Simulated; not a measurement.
Cost and result by functional for the surface energy of the (0001) surface of hexagonal (lonsdaleite) Ge in its 1x1 cell, outermost plane spacing 0.84 Å in the ideal cut, in the program (plane waves, PAW). Single points on the PBE structure, on one kind of machine; costs are rough ratios of the slab run's core time (references not counted) to the cheapest single point. r2SCAN's cost holds its higher cutoff (500 against 420 eV). Differences are taken against r2SCAN for comparison alone: no measured value is at hand, so the table doesn't rank accuracy.

Model: 8-atom slab, 10.9 Å thick at the start, 7x7x1 mesh, Fermi-Dirac 0.025 eV, dipole correction, all atoms relaxed; held to the start's symmetry, so lower structures may exist; no spin (no spin-polarised run to compare, though such a face may carry moments), no spin-orbit, no U. The slab shows no gap over 0.04 eV on its mesh. These notes are the PBE run's.

| functional | relative cost | surface energy (J/m²) | less r2SCAN (J/m²) |
|---|---|---|---|
| RPBE | 1 | 0.99 | -0.28 |
| LDA | 1 | 1.24 | -0.04 |
| PBEsol | 1 | 1.18 | -0.10 |
| r2SCAN | 2 | 1.27 | 0.00 |
| PBE (the relaxed run's value) | – | 1.07 | -0.20 |

The values span 0.28 J/m², while the single points' costs differ by a factor of roughly 2. Differences are of unrounded values.

The program is a quantum-chemistry and plane-wave code.
